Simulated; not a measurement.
Consider a (111) superlattice of 8 double layers of BeTe and 10 of ZnSe (both in the zinc blende type), in-plane lattice that of Ge; the cell holds Be8Te8Zn10Se10. Offsets are the edge of ZnSe less that of BeTe.

Levels used, each named beside its values: PBE (plane waves to 420 eV, PAW); HSE06 (plane waves to 420 eV, PAW). Geometries and values that name no level are of the first. No spin–orbit coupling; with elements this heavy it can move edges by tenths of an eV. Its k-point mesh 9×9×1, Fermi–Dirac width 0.01 eV. HSE06 ran on meshes of its own (6×6×2); its edges and gaps are taken over the mesh and over extra points off it, mostly where PBE has its edges.

Q: Predict its period, gap and band alignment.

A: The period is 59.04 Å, the in-plane lattice vector is 4.075 Å and the strain of bulk BeTe held on this lattice, in plane and along the normal is +1.75 %, then -0.66 %. The strain of bulk ZnSe held on this lattice, in plane and along the normal comes out as +0.52 %, then -0.31 %. The PBE gap of the superlattice over the mesh and listed points off it comes out as 0.55 eV. The valence offset, ZnSe less BeTe (PBE) is -0.49 eV and the valence offset, ZnSe less BeTe (HSE06 edges on the PBE line-up) is -0.67 eV.
